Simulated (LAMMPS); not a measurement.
Simulation of a free spherical particle of Si (diamond structure), 20 Å across, 175 atoms, heated at 3e+12 K/s.

All values are model results, not measurements: classical MD, pair style tersoff, file Si.tersoff, run in LAMMPS.

| Quantity | Value |
|---|---|
| energy above the crystal at 0 K, before heating (not the particle's lowest-energy structure) | 0.546 eV/atom |
| cost | about 6 core-minutes (a rough figure) |

Potential: file Si.tersoff of the LAMMPS distribution; its header cites Tersoff, Phys Rev B, 37, 6991 (1988).

Caution: the potential energy dips on heating as the particle rearranges, so no melting point is read from it.
